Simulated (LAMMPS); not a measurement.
Symmetric tilt boundaries about [1-10] in Si (diamond structure) at 0 K, each the lowest of many starting structures.

Computed with classical force field (static), pair style tersoff/mod/c, file Si.tersoff.modc, run in LAMMPS.

```tsv
rotation (°)	energy	Σ	excess volume	plane
38.9	0.877 J/m²	9	-0.01 Å	(114)
70.5	0.990 J/m²	3	-0.04 Å	(112)
109	0.000 J/m²	3	0.00 Å	(111)
130	0.645 J/m²	11	-0.11 Å	(332)
```

Caution: for some boundaries under three starts reached the lowest energy, so a lower structure may have been missed.
